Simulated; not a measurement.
Base system: TiO$_{2}$ in the rutile structure (space group P4_2/mnm, No. 136; a = 4.591 Å, c = 2.939 Å).

One thing is altered: cell and atoms relaxed at a pressure of 5 GPa.

Levels (PAW): PBEsol (420 eV, scalar-relativistic without spin-orbit coupling); r2SCAN (500 eV, scalar-relativistic without spin-orbit coupling); HSE06 (420 eV, without spin-orbit coupling).

At the geometry relaxed with PBEsol, these levels gave the following band gaps, in shuffled order: (a) 2.26 eV, (b) 3.43 eV, (c) 1.88 eV.

Match each gap to its level.

(a) r2SCAN; (b) HSE06; (c) PBEsol.

Single points use the geometry relaxed with PBEsol. Load acts through the strain it causes; cell and atoms are relaxed under it. No phonon test of stability was made. No other phases were tried under pressure. All final runs are without spin polarisation.
